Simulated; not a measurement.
Start of a relaxation of zinc blende InSb, (111) cell, strained to InAs (held in plane at the lattice of InAs):

```yaml
crystal:
  lattice:
    - [4.37499, 0.00000, 0.00000]
    - [-2.18749, 3.78885, 0.00000]
    - [0.00000, 0.00000, 12.00896]
  atoms:
    - { symbol: In, position: [0.00000, 0.00000, 0.00000] }
    - { symbol: Sb, position: [0.00000, 0.00000, 0.25000] }
    - { symbol: In, position: [0.33333, 0.66667, 0.33333] }
    - { symbol: Sb, position: [0.33333, 0.66667, 0.58333] }
    - { symbol: In, position: [0.66667, 0.33333, 0.66667] }
    - { symbol: Sb, position: [0.66667, 0.33333, 0.91667] }
```

Level of theory: PBE (plane waves to 420 eV, PAW). No spin–orbit coupling. Its k-point mesh 9×9×3, Fermi–Dirac width 0.01 eV.

Held fixed: cell quantities a, b, angles; free forces relaxed under 0.01 eV/Å.

**Question.** What does it relax into, and how much energy is released?

**Answer.** The energy falls by 0.221 eV, and the end has space group R3m, which the start had and the run cannot lower.

```yaml
crystal:
  lattice:
    - [4.37499, 0.00000, 0.00000]
    - [-2.18749, 3.78885, 0.00000]
    - [0.00000, 0.00000, 11.98182]
  atoms:
    - { symbol: In, position: [0.00000, 0.00000, 0.00631] }
    - { symbol: Sb, position: [0.00000, 0.00000, 0.24369] }
    - { symbol: In, position: [0.33333, 0.66667, 0.33964] }
    - { symbol: Sb, position: [0.33333, 0.66667, 0.57702] }
    - { symbol: In, position: [0.66667, 0.33333, 0.67298] }
    - { symbol: Sb, position: [0.66667, 0.33333, 0.91036] }
```
